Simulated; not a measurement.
A calculation on AgSbTe2 (R-3m, No. 166, 4 atoms in the cell; start mp-12360) returned lattice constant a 4.290 Å, lattice parameter c 20.457 Å, equilibrium volume per atom 27.17 Å³/atom.

Problem. Which level of theory produced these numbers?
A) PBE-D3(BJ)
B) r²SCAN
C) r²SCAN-D4
D) LDA

Solution. A, PBE-D3(BJ)

The others give: r²SCAN-D4 4.316 Å, 20.746 Å, 27.89 Å³/atom; LDA 4.238 Å, 20.225 Å, 26.21 Å³/atom; r²SCAN 4.338 Å, 20.879 Å, 28.35 Å³/atom.

Unless a cell is named, each level is at its own relaxed cell (LDA 26.21, PBE-D3(BJ) 27.17, r²SCAN 28.35, r²SCAN-D4 27.89 Å³/atom).

Caveats: the relaxation could not lower the start's symmetry, so the cell can be a saddle point above a distorted one (r²SCAN-D4, LDA, r²SCAN, PBE-D3(BJ)). The program's density-functional and Hartree–Fock values are scalar-relativistic unless marked +SOC, with PAW data made under PBE.

A start named mp-… is a Materials Project structure, which need not be a measured phase.
